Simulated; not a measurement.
The starting structures come from a database of crystals and need not be the phases stable at ambient conditions.

# Evanescent states of MgSe (P6_3mc, wurtzite, not sure to be the ambient phase, 4 atoms a cell, 26.3 Å³ an atom) along the normal of (001)

Level of theory: r2SCAN (plane waves, PAW).

No gap correction and no spin-orbit coupling.

Energies count from the valence-band top; κ is the least over a 12×12 mesh across the current.

| E (eV) | κ (1/Å) | where |
|---|---|---|
| 0.08 | 0.066 | Γ |
| 0.24 | 0.110 | Γ |
| 0.40 | 0.138 | Γ |
| 0.56 | 0.158 | Γ |
| 0.72 | 0.174 | Γ |
| 0.88 | ? | Γ |
| 1.04 | ? | Γ |
| 1.20 | ? | Γ |
| 1.36 | ? | Γ |
| 1.52 | ? | Γ |
| 1.68 | ? | Γ |
| 1.84 | ? | Γ |
| 2.00 | ? | Γ |
| 2.16 | ? | Γ |
| 2.32 | ? | Γ |
| 2.48 | ? | Γ |
| 2.64 | 0.172 | Γ |
| 2.80 | 0.156 | Γ |
| 2.96 | 0.136 | Γ |
| 3.12 | 0.108 | Γ |
| 3.28 | 0.064 | Γ |

Q: Complete the blanks.

A: 
- 0.88, κ (1/Å): 0.185
- 1.04, κ (1/Å): 0.194
- 1.20, κ (1/Å): 0.201
- 1.36, κ (1/Å): 0.206
- 1.52, κ (1/Å): 0.208
- 1.68, κ (1/Å): 0.209
- 1.84, κ (1/Å): 0.208
- 2.00, κ (1/Å): 0.205
- 2.16, κ (1/Å): 0.200
- 2.32, κ (1/Å): 0.193
- 2.48, κ (1/Å): 0.184
